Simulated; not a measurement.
System: interstitial H in amorphous Al32O48 (a melt-quenched model of 80 atoms) (charge state -1). The H starts and ends bonded to an O, as an O–H group and not as a hydride ion, so this may not be the lowest state at this charge. Calculation: PBE, PAW (plane waves to 420 eV).

The input:

Input:
```yaml
crystal:
  lattice:
    - [9.774206, 0.0, 0.0]
    - [0.0, 9.774206, 0.0]
    - [0.0, 0.0, 9.774206]
  atoms:
    - { symbol: Al, position: [0.3758298, 0.7052605, 0.5336581] }
    - { symbol: Al, position: [0.5598829, 0.492903, 0.1633976] }
    - { symbol: Al, position: [0.5919335, 0.5511025, 0.7293512] }
    - { symbol: Al, position: [0.1600927, 0.9023213, 0.2360285] }
    - { symbol: Al, position: [0.5643272, 0.8002972, 0.2498064] }
    - { symbol: Al, position: [0.3417839, 0.7202226, 0.0300815] }
    - { symbol: Al, position: [0.6661906, 0.0894966, 0.3447979] }
    - { symbol: Al, position: [0.5182004, 0.1612593, 0.6375147] }
    - { symbol: Al, position: [0.1136554, 0.9227691, 0.5404358] }
    - { symbol: Al, position: [0.8690995, 0.8029459, 0.7733685] }
    - { symbol: Al, position: [0.3238934, 0.4515841, 0.9506608] }
    - { symbol: Al, position: [0.7995482, 0.5564041, 0.2733356] }
    - { symbol: Al, position: [0.4527387, 0.4081071, 0.468845] }
    - { symbol: Al, position: [0.2299097, 0.1458609, 0.7937837] }
    - { symbol: Al, position: [0.580334, 0.8725405, 0.6945623] }
    - { symbol: Al, position: [0.0023658, 0.0273747, 0.983894] }
    - { symbol: Al, position: [0.2191933, 0.1892462, 0.4684998] }
    - { symbol: Al, position: [0.9976888, 0.4240695, 0.5139653] }
    - { symbol: Al, position: [0.9697779, 0.134619, 0.3067581] }
    - { symbol: Al, position: [0.0230935, 0.6677618, 0.3396774] }
    - { symbol: Al, position: [0.1340181, 0.6993143, 0.7344991] }
    - { symbol: Al, position: [0.7250391, 0.0767292, 0.8822221] }
    - { symbol: Al, position: [0.9090088, 0.5048716, 0.7668973] }
    - { symbol: Al, position: [0.5282404, 0.2618943, 0.8978674] }
    - { symbol: Al, position: [0.4134276, 0.9786304, 0.4159377] }
    - { symbol: Al, position: [0.4180618, 0.2421196, 0.2138281] }
    - { symbol: Al, position: [0.051953, 0.3282722, 0.9846197] }
    - { symbol: Al, position: [0.8028425, 0.2667358, 0.1010033] }
    - { symbol: Al, position: [0.0529329, 0.6184594, 0.023529] }
    - { symbol: Al, position: [0.8268463, 0.8624245, 0.4733505] }
    - { symbol: Al, position: [0.1333558, 0.3898504, 0.2472536] }
    - { symbol: Al, position: [0.741556, 0.3398133, 0.5402422] }
    - { symbol: O, position: [0.4160931, 0.3004062, 0.0444209] }
    - { symbol: O, position: [0.9554604, 0.4710821, 0.9358659] }
    - { symbol: O, position: [0.0520324, 0.5466125, 0.6556571] }
    - { symbol: O, position: [0.9504259, 0.9975632, 0.4392266] }
    - { symbol: O, position: [0.8598057, 0.9478293, 0.8941145] }
    - { symbol: O, position: [0.0488357, 0.2546173, 0.4366057] }
    - { symbol: O, position: [0.2483319, 0.7973708, 0.6216376] }
    - { symbol: O, position: [0.1763276, 0.089618, 0.622529] }
    - { symbol: O, position: [0.4921049, 0.0885679, 0.2863511] }
    - { symbol: O, position: [0.6348592, 0.6361637, 0.2506745] }
    - { symbol: O, position: [0.3465121, 0.5415106, 0.4890433] }
    - { symbol: O, position: [0.9989375, 0.2917214, 0.1712306] }
    - { symbol: O, position: [0.6562042, 0.1831203, 0.015421] }
    - { symbol: O, position: [0.878642, 0.3624475, 0.6541025] }
    - { symbol: O, position: [0.486762, 0.9864247, 0.5832492] }
    - { symbol: O, position: [0.7319559, 0.4318212, 0.1369695] }
    - { symbol: O, position: [0.033677, 0.0134223, 0.1691038] }
    - { symbol: O, position: [0.9155504, 0.1924859, 0.9601816] }
    - { symbol: O, position: [0.5975333, 0.4426367, 0.5798955] }
    - { symbol: O, position: [0.2403858, 0.0189425, 0.3783001] }
    - { symbol: O, position: [0.1939725, 0.3149807, 0.8687998] }
    - { symbol: O, position: [0.7459571, 0.8712066, 0.6401874] }
    - { symbol: O, position: [0.1882465, 0.7689412, 0.1137039] }
    - { symbol: O, position: [0.2603706, 0.6326089, 0.8814876] }
    - { symbol: O, position: [0.6860335, 0.9086405, 0.3487809] }
    - { symbol: O, position: [0.0923118, 0.5076594, 0.3761226] }
    - { symbol: O, position: [0.5105311, 0.3778668, 0.2973911] }
    - { symbol: O, position: [0.4333219, 0.802314, 0.3829719] }
    - { symbol: O, position: [0.9467641, 0.6294972, 0.1762543] }
    - { symbol: O, position: [0.1690282, 0.4682383, 0.0825971] }
    - { symbol: O, position: [0.4787363, 0.8384045, 0.0921351] }
    - { symbol: O, position: [0.1243785, 0.8028421, 0.3817152] }
    - { symbol: O, position: [0.8315397, 0.430616, 0.4082914] }
    - { symbol: O, position: [0.8594726, 0.6960007, 0.4095487] }
    - { symbol: O, position: [0.3888595, 0.2460917, 0.5267486] }
    - { symbol: O, position: [0.6562667, 0.1931497, 0.7598269] }
    - { symbol: O, position: [1.0050428, 0.7184381, 0.8745275] }
    - { symbol: O, position: [0.1577727, 0.0293128, 0.9058481] }
    - { symbol: O, position: [0.5085042, 0.7039652, 0.6672763] }
    - { symbol: O, position: [0.7972414, 0.1584436, 0.249884] }
    - { symbol: O, position: [0.4098083, 0.1649022, 0.7905373] }
    - { symbol: O, position: [0.6593208, 0.1840092, 0.497696] }
    - { symbol: O, position: [0.497764, 0.441357, 0.8430118] }
    - { symbol: O, position: [0.2606255, 0.271892, 0.2934524] }
    - { symbol: O, position: [0.9996897, 0.8257783, 0.6464354] }
    - { symbol: O, position: [0.7632316, 0.6197679, 0.7673873] }
    - { symbol: O, position: [0.4217778, 0.5635471, 0.0749394] }
    - { symbol: O, position: [0.5877955, 0.9216977, 0.8586566] }
    - { symbol: H, position: [0.5540301, 0.8950799, 0.954515] }
  symmetry: { detect: false }
basis:
  ecutwfc: 420
  ecutrho_ratio: 4
  xc_grid: 2
kpoints:
  mp_grid: { grid: [1, 1, 1] }
hamiltonian:
  xc: pbe
  dispersion: none
  pseudopotentials: { kind: paw }
total_charge: -1
scf:
  occupations: { method: fermi_dirac, width: 0.01 }
  n_extra_bands: 17
  lower_state_search: "off"
relax:
  f_tol: 0.025
  max_steps: 70
  adjacent_minimum: "off"
  escape_saddle: false
output:
  forces: true
```

What the program printed (shortened: later set-up and iteration lines, positions, band rows cut):

```
Relaxation: its limit of steps is 70 (relax.max_steps)
WARN dft: RAYON_NUM_THREADS=4 ignored (pool sized by the plan → 4); use --threads N
Pseudopotentials: kind: paw
Pseudopotential: Al, paw, valence charge 3
Pseudopotential: O, paw, valence charge 6
Pseudopotential: H, paw, valence charge 1
Functional definition: PBE
Crystal: 81 atoms, lattice volume = 933.780 Å³
Basis set: ecut = 420 eV, 18277 PW (Γ), exchange–correlation on 144×144×144 points (8 copies of the dense FFT grid, shifted against one another)
Bands: 210, of which v1, the nominal top of the filled ones, is band 193 counted from 1 (192 counted from 0)
Symmetry: 1 space group operations
k-points: 1
Initial density: superposition of atomic densities (neutral atoms scaled as one to the charged cell's electrons …
Initial wavefunctions: pseudopotential atomic-orbital guess
Eigensolver: davidson (1 slots, one band per worker (no LLC map))
Functional: x = pbe(κ = 0.804, μ = 0.2195149727645171), c = pbe(β = 0.06672455060314922)
SCF iter   1: F=—  HF=-44550.738084 eV  |F-HF|=—  |Δ(HF+E_count)|=         —  Δρ=7.45e-3  dr2=7.88e-1  ethr=1.77e-3  ⟨swp⟩=8.0  Hψ=1024  notcnv=0
all-band conjugate gradients solve this SCF's bands
preconditioner: auto → Resta (q_TF=auto, 2.355 Å⁻¹)
SCF iter   2: F=—  HF=-44550.552801 eV  |F-HF|=—  |Δ(HF+E_count)|=   1.85e-1  Δρ=2.36e-3  dr2=1.26e-1  ethr=2.04e-4  ⟨swp⟩=2.0  Hψ=410  notcnv=0  defer=10
SCF iter   3: F=—  HF=-44550.538062 eV  |F-HF|=—  |Δ(HF+E_count)|=   1.47e-2  Δρ=1.14e-3  dr2=3.75e-2  ethr=3.27e-5  ⟨swp⟩=3.0  Hψ=355  notcnv=0  defer=10
SCF iter   4: F=—  HF=-44550.534274 eV  |F-HF|=—  |Δ(HF+E_count)|=   3.79e-3  Δρ=5.18e-4  dr2=3.04e-3  ethr=9.71e-6  ⟨swp⟩=3.0  Hψ=359  notcnv=0  defer=10
SCF iter   5: F=—  HF=-44550.536176 eV  |F-HF|=—  |Δ(HF+E_count)|=   1.90e-3  Δρ=3.15e-4  dr2=9.77e-4  ethr=7.87e-7  ⟨swp⟩=2.0  Hψ=366  notcnv=0  defer=10
SCF iter   6: F=—  HF=-44550.536446 eV  |F-HF|=—  |Δ(HF+E_count)|=   2.70e-4  Δρ=8.00e-5  dr2=8.08e-5  ethr=2.53e-7  ⟨swp⟩=3.0  Hψ=357  notcnv=0  defer=10
SCF iter   7: F=—  HF=-44550.536560 eV  |F-HF|=—  |Δ(HF+E_count)|=   1.14e-4  Δρ=6.37e-5  dr2=3.23e-5  ethr=4.05e-9  ⟨swp⟩=6.0  Hψ=780  notcnv=0
SCF iter   8: F=-44550.536566 eV  HF=-44550.536563 eV  |F-HF|=2.09e-6  |Δ(HF+E_count)|=   3.37e-6  Δρ=1.89e-5  dr2=3.57e-6  ethr=4.05e-9  ⟨swp⟩=5.0  Hψ=765  notcnv=0
SCF 1 converged in 8 iterations: F = -44550.536566 eV  dr2 = 3.57e-6
relax step   1: F+E_penalty+E_count = -44550.53656553 eV  Δ(F+E_penalty+E_count) = +0.000e0 eV  max|allowed force component| = 2.101e0 eV/Å  Δτ_max = 0.0000 Å  (8 SCF iters, dr2 threshold 1.56e-5 eV, accepted)
density extrapolation: transplant  |δρ|_rms = 5.721e-2 e/Å³  SAD shift = 2.385e-2 e/Å³
SCF 2 converged in 5 iterations: F = -44550.763004 eV  dr2 = 2.74e-5
relax step   2: F+E_penalty+E_count = -44550.76300382 eV  Δ(F+E_penalty+E_count) = -2.264e-1 eV  max|allowed force component| = 1.297e0 eV/Å  Δτ_max = 0.0611 Å  (5 SCF iters, dr2 threshold 1.00e-4 eV, accepted)
density extrapolation: transplant  |δρ|_rms = 5.715e-2 e/Å³  SAD shift = 4.108e-2 e/Å³
SCF 3 converged in 5 iterations: F = -44550.984160 eV  dr2 = 6.96e-5
relax step   3: F+E_penalty+E_count = -44550.98415983 eV  Δ(F+E_penalty+E_count) = -2.212e-1 eV  max|allowed force component| = 2.402e-1 eV/Å  Δτ_max = 0.0822 Å  (5 SCF iters, dr2 threshold 1.00e-4 eV, accepted)
density extrapolation: transplant  |δρ|_rms = 5.705e-2 e/Å³  SAD shift = 3.559e-2 e/Å³
SCF 4 converged in 7 iterations: F = -44551.037817 eV  dr2 = 9.18e-7
relax step   4: F+E_penalty+E_count = -44551.03781697 eV  Δ(F+E_penalty+E_count) = -5.366e-2 eV  max|allowed force component| = 3.212e-1 eV/Å  Δτ_max = 0.0566 Å  (7 SCF iters, dr2 threshold 3.60e-6 eV, accepted)
density extrapolation: transplant  |δρ|_rms = 5.708e-2 e/Å³  SAD shift = 4.008e-2 e/Å³
SCF 5 converged in 7 iterations: F = -44551.088072 eV  dr2 = 2.71e-6
relax step   5: F+E_penalty+E_count = -44551.08807219 eV  Δ(F+E_penalty+E_count) = -5.026e-2 eV  max|allowed force component| = 2.541e-1 eV/Å  Δτ_max = 0.0699 Å  (7 SCF iters, dr2 threshold 6.45e-6 eV, accepted)
density extrapolation: transplant  |δρ|_rms = 5.712e-2 e/Å³  SAD shift = 4.230e-2 e/Å³
SCF 6 converged in 6 iterations: F = -44551.121476 eV  dr2 = 2.31e-5
relax step   6: F+E_penalty+E_count = -44551.12147634 eV  Δ(F+E_penalty+E_count) = -3.340e-2 eV  max|allowed force component| = 2.753e-1 eV/Å  Δτ_max = 0.0814 Å  (6 SCF iters, dr2 threshold 4.04e-5 eV, accepted)
density extrapolation: transplant  |δρ|_rms = 5.722e-2 e/Å³  SAD shift = 1.177e-1 e/Å³
SCF 7 converged in 7 iterations: F = -44550.982707 eV  dr2 = 1.57e-5
relax step   7: F+E_penalty+E_count = -44550.98270731 eV  Δ(F+E_penalty+E_count) = +1.388e-1 eV  max|allowed force component| = 4.592e-1 eV/Å  Δτ_max = 0.2000 Å  (7 SCF iters, dr2 threshold 4.74e-5 eV, rejected (line search))
density extrapolation: transplant  |δρ|_rms = 5.742e-2 e/Å³  SAD shift = 7.350e-2 e/Å³
SCF 8 converged in 10 iterations: F = -44551.166349 eV  dr2 = 6.49e-8
relax step   8: F+E_penalty+E_count = -44551.16634901 eV  Δ(F+E_penalty+E_count) = -4.487e-2 eV  max|allowed force component| = 9.846e-2 eV/Å  Δτ_max = 0.0969 Å  (10 SCF iters, accepted)
density extrapolation: transplant  |δρ|_rms = 5.733e-2 e/Å³  SAD shift = 5.303e-2 e/Å³
SCF 9 converged in 8 iterations: F = -44551.124774 eV  dr2 = 3.00e-7
relax step   9: F+E_penalty+E_count = -44551.12477417 eV  Δ(F+E_penalty+E_count) = +4.157e-2 eV  max|allowed force component| = 2.105e-1 eV/Å  Δτ_max = 0.1000 Å  (8 SCF iters, dr2 threshold 1.24e-6 eV, rejected (line search))
density extrapolation: transplant  |δρ|_rms = 5.736e-2 e/Å³  SAD shift = 3.958e-2 e/Å³
SCF 10 converged in 9 iterations: F = -44551.171691 eV  dr2 = 5.18e-8
relax step  10: F+E_penalty+E_count = -44551.17169117 eV  Δ(F+E_penalty+E_count) = -5.342e-3 eV  max|allowed force component| = 1.146e-1 eV/Å  Δτ_max = 0.0296 Å  (9 SCF iters, accepted)
density extrapolation: transplant  |δρ|_rms = 5.736e-2 e/Å³  SAD shift = 1.960e-2 e/Å³
SCF 11 converged in 7 iterations: F = -44551.166574 eV  dr2 = 8.18e-7
relax step  11: F+E_penalty+E_count = -44551.16657355 eV  Δ(F+E_penalty+E_count) = +5.118e-3 eV  max|allowed force component| = 2.373e-1 eV/Å  Δτ_max = 0.0500 Å  (7 SCF iters, dr2 threshold 1.68e-6 eV, rejected (line search))
density extrapolation: transplant  |δρ|_rms = 5.735e-2 e/Å³  SAD shift = 1.233e-2 e/Å³
SCF 12 converged in 8 iterations: F = -44551.174585 eV  dr2 = 3.08e-8
relax step  12: F+E_penalty+E_count = -44551.17458503 eV  Δ(F+E_penalty+E_count) = -2.894e-3 eV  max|allowed force component| = 3.891e-2 eV/Å  Δτ_max = 0.0190 Å  (8 SCF iters, accepted)
density extrapolation: transplant  |δρ|_rms = 5.736e-2 e/Å³  SAD shift = 1.149e-2 e/Å³
SCF 13 converged in 8 iterations: F = -44551.172762 eV  dr2 = 1.17e-8
relax step  13: F+E_penalty+E_count = -44551.17276204 eV  Δ(F+E_penalty+E_count) = +1.823e-3 eV  max|allowed force component| = 4.846e-2 eV/Å  Δτ_max = 0.0168 Å  (8 SCF iters, rejected (line search))
density extrapolation: transplant  |δρ|_rms = 5.736e-2 e/Å³  SAD shift = 8.489e-3 e/Å³
SCF 14 converged in 8 iterations: F = -44551.175080 eV  dr2 = 1.04e-8
relax step  14: F+E_penalty+E_count = -44551.17507957 eV  Δ(F+E_penalty+E_count) = -4.945e-4 eV  max|allowed force component| = 1.523e-2 eV/Å  Δτ_max = 0.0059 Å  (8 SCF iters, accepted)
SCF converged after 8 iterations
Free energy (F): -44551.175080 eV
Harris-Foulkes:  -44551.175080 eV  (|F-HF|=3.19e-9)
Internal energy: -44551.175080 eV  (E = F + TS)
E sigma→0 (E₀):  -44551.175080 eV
Fermi energy:    8.037433 eV
--- Per-component energies (eV) ---
  E_band       = -833.840616
  E_kinetic    = 9381.342403
  E_local      = -22330.319880  (includes V_loc(G=0)·N_el)
  E_nonlocal   = 2610.811729
  E_hartree    = 8454.915928
  E_xc         = -4885.249461
  E_vxc        = -5540.459017  (∫ρ·V_xc dr)
  E_paw        = -22573.168215  (= ΣΔE_a)
  E_vpaw       = -1865.167325  (= ΣTr[D̂ρ^β])
  E_aug_tail   = 0.119283  (compensation charges beyond the density's cutoff)
  E_ewald      = -15209.626866
  E_smearing   = -0.000000  (= −TS)
  E_closure    = -0.000000  (closes the sum)
  E_deformation_potential = -13.663198  (in the stress; not in F)
  Σ components = -44551.175080   (vs F -44551.175080, Δ=0.00e0)
  [band-id]    e_kinetic+e_local+e_nonlocal+2·e_hartree+e_vxc+e_vpaw+e_augmentation_tail = -833.840951   (vs E_band -833.840616, Δ=-3.35e-4)
--- Forces (eV/Å), atoms counted from 1 ---
  atom   1  Al    -0.00885554    -0.00449912     0.00152756
  atom   2  Al    -0.01449405    -0.00327486    -0.00900937
  atom   3  Al     0.00505228    -0.00044938     0.00319755
  atom   4  Al     0.00430106    -0.00484347    -0.00118924
  atom   5  Al    -0.00821533     0.00077684    -0.00037443
  atom   6  Al    -0.00533719     0.00003840    -0.00073181
  atom   7  Al     0.00280170     0.00473900     0.00709815
  atom   8  Al    -0.00571103     0.00380728    -0.00150320
  atom   9  Al     0.00219684    -0.00165899    -0.00041040
  atom  10  Al    -0.00382806     0.00118139     0.00030658
  atom  11  Al     0.00033872     0.00066966     0.00044559
  atom  12  Al     0.00895496    -0.00242127     0.00233219
  atom  13  Al    -0.00181961    -0.00058907     0.00499507
  atom  14  Al    -0.00147662     0.00381002    -0.00111708
  atom  15  Al     0.01428311    -0.00450699     0.00341512
  atom  16  Al     0.01108256     0.00115653    -0.00995892
  atom  17  Al     0.00028373     0.00049884    -0.00020885
  atom  18  Al    -0.00046510     0.00034490     0.00155468
  atom  19  Al     0.00239586     0.00380808     0.00160139
  atom  20  Al     0.00821916     0.00378960     0.00077973
  atom  21  Al     0.00092724    -0.00070852     0.00286526
  atom  22  Al    -0.00137005    -0.00738236    -0.00097376
  atom  23  Al     0.00250459    -0.00013601     0.00048959
  atom  24  Al    -0.00421440     0.00057311    -0.00366106
  atom  25  Al    -0.00590280     0.00352453    -0.00436759
  atom  26  Al    -0.00751787     0.00051248     0.00048661
  atom  27  Al    -0.00002957     0.00175152    -0.00119579
  atom  28  Al     0.00231715    -0.00128489    -0.00594160
  atom  29  Al    -0.00273752     0.00165303    -0.00017435
  atom  30  Al     0.00058424    -0.00437403     0.00650867
  atom  31  Al     0.00288731    -0.00051608    -0.00017817
  atom  32  Al     0.00061875     0.00184141     0.00106160
  atom  33  O      0.00238828    -0.00008245     0.00673166
  atom  34  O      0.00140728    -0.00384144     0.00240515
  atom  35  O     -0.00060472     0.00025751    -0.00109078
  atom  36  O      0.00130066     0.00418054    -0.00191464
  atom  37  O     -0.00648861     0.00222475    -0.00186797
  atom  38  O      0.00051504    -0.00272112    -0.00041846
  atom  39  O      0.00625001    -0.00028579    -0.00185299
  atom  40  O     -0.00161786    -0.00193527    -0.00671831
  atom  41  O     -0.00208993    -0.00121289     0.00064208
  atom  42  O     -0.00482723     0.00339771     0.00201272
  atom  43  O      0.00014189     0.00274627    -0.00142442
  atom  44  O      0.00052372     0.00157596     0.00549743
  atom  45  O     -0.00004326    -0.00261520    -0.00009990
  atom  46  O     -0.00452646    -0.00285653    -0.00224883
  atom  47  O     -0.00330149     0.00477345    -0.00434872
  atom  48  O     -0.00167275     0.00404521     0.00090081
  atom  49  O      0.00033206    -0.00257826     0.00148770
  atom  50  O      0.00035749     0.00157264    -0.00016442
  atom  51  O      0.00225973    -0.00090009     0.00257113
  atom  52  O      0.00006037     0.00080018     0.00261682
  atom  53  O      0.00150358     0.00266613    -0.00024323
  atom  54  O     -0.01027616     0.00121410     0.00096198
  atom  55  O      0.00084996     0.00153173     0.00191800
  atom  56  O      0.00104678     0.00139448     0.00056536
  atom  57  O     -0.00412283    -0.00145701    -0.00575828
  atom  58  O      0.00156202     0.00165902    -0.00175173
  atom  59  O      0.00074768     0.00115108    -0.00582494
  atom  60  O      0.00626319     0.00446642    -0.00325645
  atom  61  O      0.00289716     0.00154292    -0.00326429
  atom  62  O     -0.00062413    -0.00144400     0.00298131
  atom  63  O      0.00853972     0.00826180     0.00958159
  atom  64  O     -0.00642273    -0.00766405    -0.00441659
  atom  65  O     -0.00208252    -0.00068846     0.00123001
  atom  66  O     -0.00474978     0.00193684     0.00147405
  atom  67  O      0.00456993    -0.00329520     0.00215289
  atom  68  O      0.00005492    -0.00509136    -0.00055542
  atom  69  O     -0.00036868     0.00288972    -0.00095363
  atom  70  O     -0.01523177    -0.00889771     0.01109790
  atom  71  O     -0.00045783    -0.00085371    -0.00249889
  atom  72  O     -0.00428171    -0.00426537     0.00165253
  atom  73  O      0.01119277     0.00164792    -0.00038656
  atom  74  O     -0.00014119    -0.00261325    -0.00176719
  atom  75  O      0.00346686     0.00080092    -0.00355640
  atom  76  O      0.00393563     0.00099288    -0.00218831
  atom  77  O      0.00357836     0.00324102    -0.00491046
  atom  78  O     -0.00644866    -0.00193189    -0.00126446
  atom  79  O      0.01066288    -0.00742169     0.00789725
  atom  80  O      0.01232448     0.01200099    -0.00535879
  atom  81  H     -0.00614631    -0.00617873     0.00607533
  max |Σ_I F_I| component: 2.77e-5 eV/Å
--- Band table ---
  band table: none
--- Relaxed structure (14 steps of the walk, 10 accepted, 0 SCFs on fresh bases) ---
  F+E_penalty+E_count = -44551.17507957 eV   max|allowed force component| = 1.523e-2 eV/Å
```
